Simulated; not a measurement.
SiC (F-43m), PBEsol, rigid bands: Condition of this run: hydrostatic pressure 5 GPa (the target of the relaxation). band gap 1.22 eV, N_c = 1.39e19 cm⁻³ and N_v = 1.67e20 cm⁻³ at 300 K, conductivity masses of 0.293 mₑ (electrons) and 0.685 mₑ (holes). Take k_BT = 0.02585 eV.

Task: What built-in voltage has an abrupt junction with N_A = 1e16 and N_D = 1e17 cm⁻³, all dopants ionised?

Result: V_bi = E_g/e − (k_BT/e) ln(N_c N_v/(N_A N_D)) = 1.22 − 0.02585 × 14.66 = 0.84 V. It follows the computed gap one for one.

Task: A film of it is 2 nm thick. Estimate the confinement energies in an infinite well.

Result: ħ²π²/(2m t²) = 0.376 eV·nm²/(m/mₑ × t²) gives 321 meV for electrons and 137 meV for holes, so the gap would widen to about 1.68 eV. Finite barriers and nonparabolic bands lower this, and with several valleys or bands the heaviest mass along the normal sets the lowest level, not this average.

Task: What thermal injection velocity √(2k_BT/πm) limits a ballistic channel?

Result: 9.94e6 cm/s for electrons and 6.50e6 cm/s for holes, a ratio of √(m_h/m_e) = 1.53, for dilute carriers.

Rigid, parabolic bands with the computed gap; masses take one relaxation time for all states. Spin-orbit coupling is left out; where it splits the top of the valence band, N_v and the p-type Seebeck coefficient come out somewhat high without it.
